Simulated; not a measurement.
Consider the following.

```
CELL_PARAMETERS angstrom
     -0.01106     2.71345     2.71345
      2.71345    -0.01106     2.71345
      2.71345     2.71345    -0.01106
ATOMIC_POSITIONS crystal
  Si 0.25026 0.25026 0.25026
  Si 0.99974 0.99974 0.99974
```

The numbers are results of r2SCAN with spin-orbit coupling, rigid bands (plane waves, PAW), not measurements. Condition of this run: uniaxial stress along [111] of 1 GPa (compression positive) (the target of the relaxation). Geometry: cell and atoms relaxed with r2SCAN, then loaded as said.

Q: Predict the hole conductivity mass (n e² τ/σ_xx, with x along a cubic axis) at 300 K, and say how the mass along the stress axis compares with that across it.

A: 0.32 mₑ, the same for all three cubic axes. The mass isn't isotropic, though: holes are lighter along [111], the stress axis, and heavier across it.

Q: Predict the electron conductivity mass (n e² τ/σ_xx, with x along a cubic axis) at 300 K, with the same comparison.

A: 0.28 mₑ, the same for all three cubic axes. Electrons are slightly heavier along [111] than across it.

Q: And the band gap?

A: 0.72 eV at this level; semilocal functionals usually fall short of the measured gap.

Rigid bands, one relaxation time for all states, no polarons.
